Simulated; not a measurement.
Consider Li2S in the anti-fluorite structure (space group Fm-3m, No. 225; a = 5.7057 Å). Axes: x, y, z lie along the cube axes.

Computed with an electronic-structure code, PBE, PAW, cutoff 420 eV, scalar-relativistic without spin-orbit coupling.

For the base:

The valence-band top at Γ is 0.00, 0.00, 0.00 eV. The volume per atom is 15.48 Å³ and the band gap is 3.39 eV. The electron mass is 0.64 mₑ along k, 0.34 mₑ across (at X).

The change: biaxial strain −1.00 %, plane normal [001], relaxed out of plane (Cartesian); in-plane vectors clamped, the third vector and the atoms free.

Q: Estimate the effect on the valence-band top at Γ.

A: The valence-band top at Γ (three highest levels, from the VBM) changes from 0.00, 0.00, 0.00 eV to 0.00, 0.00, -0.05 eV.

Q: Predict the new volume per atom.

A: The volume per atom shrinks by 0.24 Å³, from 15.48 Å³ to 15.24 Å³.

Q: What does the calculation give for the band gap after the change?

A: The band gap shrinks by 0.048 eV, from 3.39 eV to 3.35 eV.

Q: How does this affect the in-plane stress?

A: The mean in-plane stress (compression positive) is +1.0 GPa.

Q: Predict the new electron mass.

A: The electron mass becomes 0.62 mₑ along k, 0.34 mₑ across (at X) (base: 0.64 mₑ along k, 0.34 mₑ across (at X)).

Effective masses come from finite differences of ±0.01 Å⁻¹. Along k means along the line from Γ to the band edge. No phonon test of stability was made.
